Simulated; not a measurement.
Input and output of a self-consistent single point for BiIO (P4/nmm, 6 atoms in the cell) (unnamed code).

Method of the run: PBEsol, PAW files made with PBE (plane waves; the unnamed code).

The change in words: lattice scaled by 0.98. Reference geometry:
```yaml
crystal:
  lattice:
    - [4.07789, 0.00000, 0.00000]
    - [0.00000, 4.07789, 0.00000]
    - [0.00000, 0.00000, 9.78155]
  atoms:
    - { symbol: Bi, position: [0.00000, 0.50000, 0.87329] }
    - { symbol: Bi, position: [0.50000, 0.00000, 0.12671] }
    - { symbol: I, position: [0.50000, 0.00000, 0.68049] }
    - { symbol: I, position: [0.00000, 0.50000, 0.31951] }
    - { symbol: O, position: [0.00000, 0.00000, 0.00000] }
    - { symbol: O, position: [0.50000, 0.50000, 0.00000] }
```

Reference input (self-consistent single point, DFT, PBEsol, plane waves, PAW files made with PBE): kpoints.mp_grid.grid = 5 5 3; hamiltonian.xc = pbesol; hamiltonian.pseudopotentials = {kind: paw} (the program's default PAW files); scf.occupations.method = fixed. This run's input differs from it in these lines:

Unnamed-code input:
```diff
@@ -2,12 +2,12 @@
   lattice:
-    - [4.077887, 0.000000, 0.000000]
-    - [0.000000, 4.077887, 0.000000]
-    - [0.000000, 0.000000, 9.781549]
+    - [3.996329, 0.000000, 0.000000]
+    - [0.000000, 3.996329, 0.000000]
+    - [0.000000, 0.000000, 9.585918]
   atoms:
-    - { symbol: Bi, position_ang: [0.000000, 2.038943, 8.542129] }
-    - { symbol: Bi, position_ang: [2.038943, 0.000000, 1.239420] }
-    - { symbol: I, position_ang: [2.038943, 0.000000, 6.656246] }
-    - { symbol: I, position_ang: [0.000000, 2.038943, 3.125303] }
+    - { symbol: Bi, position_ang: [0.000000, 1.998164, 8.371286] }
+    - { symbol: Bi, position_ang: [1.998164, 0.000000, 1.214632] }
+    - { symbol: I, position_ang: [1.998164, 0.000000, 6.523121] }
+    - { symbol: I, position_ang: [0.000000, 1.998164, 3.062797] }
     - { symbol: O, position_ang: [0.000000, 0.000000, 0.000000] }
-    - { symbol: O, position_ang: [2.038943, 2.038943, 0.000000] }
+    - { symbol: O, position_ang: [1.998164, 1.998164, 0.000000] }
 kpoints:
```

The program printed (abridged):

```
SCF iter   1: F=—  HF=-40476.680621 eV  |F-HF|=—  |Δ(HF+E_count)|=         —  Δρ=3.28e-2  dr2=2.09e0  ethr=3.10e-3  ⟨swp⟩=4.9  Hψ=1898  notcnv=0  defer=60
all-band conjugate gradients solve this SCF's bands
preconditioner: auto → Resta (q_TF=auto, 2.428 Å⁻¹)
SCF iter   2: F=—  HF=-40476.410452 eV  |F-HF|=—  |Δ(HF+E_count)|=   2.70e-1  Δρ=1.99e-2  dr2=6.90e-1  ethr=2.74e-3  ⟨swp⟩=2.7  Hψ=1075  notcnv=0  defer=68
   [... lines left out ...]
SCF iter   6: F=—  HF=-40476.354974 eV  |F-HF|=—  |Δ(HF+E_count)|=   1.36e-4  Δρ=1.67e-4  dr2=4.19e-5  ethr=7.66e-7  ⟨swp⟩=2.0  Hψ=687  notcnv=0  defer=72
SCF iter   7: F=—  HF=-40476.355031 eV  |F-HF|=—  |Δ(HF+E_count)|=   5.73e-5  Δρ=3.05e-5  dr2=1.58e-6  ethr=5.51e-8  ⟨swp⟩=2.3  Hψ=827  notcnv=0  defer=69
SCF iter   8: F=—  HF=-40476.355033 eV  |F-HF|=—  |Δ(HF+E_count)|=   2.07e-6  Δρ=8.71e-6  dr2=1.50e-7  ethr=2.08e-9  ⟨swp⟩=2.0  Hψ=847  notcnv=0  defer=69
SCF iter   9: F=-40476.355033 eV  HF=-40476.355033 eV  |F-HF|=1.09e-8  |Δ(HF+E_count)|=   2.37e-7  Δρ=2.65e-6  dr2=1.15e-8  ethr=1.32e-10  ⟨swp⟩=14.2  Hψ=3181  notcnv=0
SCF 1 converged in 9 iterations: F = -40476.355033 eV  dr2 = 1.15e-8
Free energy (F): -40476.355033 eV
Internal energy: -40476.355033 eV  (E = F + TS)
E sigma→0 (E₀):  -40476.355033 eV
Fermi energy:    7.748048 eV
--- Forces (eV/Å), atoms counted from 1 ---
  atom   1  Bi     0.00000000     0.00000000    -0.15129362
  atom   2  Bi     0.00000000     0.00000000     0.15129362
  atom   3  I      0.00000000     0.00000000     0.08043300
  atom   4  I      0.00000000     0.00000000    -0.08043300
  atom   5  O      0.00000000     0.00000000     0.00000000
  atom   6  O      0.00000000     0.00000000    -0.00000000
--- Stress (GPa, compression-positive) ---
       -0.803809       0.000000       0.000000
        0.000000      -0.803809       0.000000
        0.000000       0.000000      -0.469610
  P = ⅓ Tr σ = -0.6924 GPa (-6.924 kbar)
  The stress holds the Pulay correction. Without it, at fixed plane waves, as pw.x and ABINIT print it: P = -0.7986 GPa
```

The run converged in 9 iterations. Against the reference run the free energy goes down by 26.1 meV/atom, the pressure goes from -4.33 to -0.69 GPa, the largest force goes from 0.433 to 0.151 eV/Å and the gap on the mesh goes from 1.342 to 1.467 eV.

The starting cell comes from a database of computed structures (which also holds hypothetical and non-ambient phases and stackings), without a prior relaxation at this level. Its lattice was rescaled by a random factor within 2.5 % of one. For this run, on top of that: lattice scaled by 0.98. Spin-orbit coupling is off. The unnamed code's pressure includes its estimate of the finite-basis (Pulay) stress.
